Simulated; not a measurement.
# TlI (Cmcm, No. 63)

Calculation: PBE-D4 (PAW).

Run with plane-wave cutoff 500 eV, scalar-relativistic PAW data made under PBE.

Cell: relaxed at this level.

For TlI (Cmcm, No. 63), the equilibrium volume per atom comes out as 38.67 Å³/atom.

Note: a distance lies near a switch of the dispersion term, which can move the cell.

Spin–orbit coupling is not included; it can shift volumes and moduli of such heavy elements.

Static lattice: no zero-point or thermal effects.

It cost very roughly 2.6 core-minutes of CPU time.
